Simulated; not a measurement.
Start of a relaxation of MoTe2 on WTe2 (WTe2 trigonal-prismatic (1H), a metastable form; MoTe2 trigonal-prismatic (1H); facing atoms over hollows or bridges; layers strained to one cell):

```yaml
crystal:
  lattice:
    - [3.51016, 0.00000, 0.00000]
    - [-1.75508, 3.03989, 0.00000]
    - [0.00000, 0.00000, 28.34000]
  atoms:
    - { symbol: Te, position: [0.66667, 0.33333, 0.31757] }
    - { symbol: W, position: [0.33333, 0.66667, 0.38144] }
    - { symbol: Te, position: [0.66667, 0.33333, 0.44531] }
    - { symbol: Te, position: [0.00000, 0.00000, 0.55469] }
    - { symbol: Mo, position: [0.33333, 0.66667, 0.61856] }
    - { symbol: Te, position: [0.00000, 0.00000, 0.68243] }
```

The numbers are results of PBE+D3(BJ) (plane waves to 420 eV, PAW), not measurements. Spin–orbit coupling is left out; the runs are not spin-polarised. Its k-point mesh 9×9×1, Fermi–Dirac width 0.01 eV. A dipole correction is on.

Held fixed: the whole cell; free forces relaxed under 0.012 eV/Å.

What does it relax into, and how much energy is released?

The energy falls by 0.028 eV, and the end has space group P3m1, which the start had and the run cannot lower; the largest move of an atom within the cell is 0.165 Å (Te1).

```yaml
crystal:
  lattice:
    - [3.51016, 0.00000, 0.00000]
    - [-1.75508, 3.03989, 0.00000]
    - [0.00000, 0.00000, 28.34000]
  atoms:
    - { symbol: Te, position: [0.66667, 0.33333, 0.31175] }
    - { symbol: W, position: [0.33333, 0.66667, 0.37611] }
    - { symbol: Te, position: [0.66667, 0.33333, 0.44035] }
    - { symbol: Te, position: [0.00000, 0.00000, 0.55999] }
    - { symbol: Mo, position: [0.33333, 0.66667, 0.62388] }
    - { symbol: Te, position: [0.00000, 0.00000, 0.68791] }
```
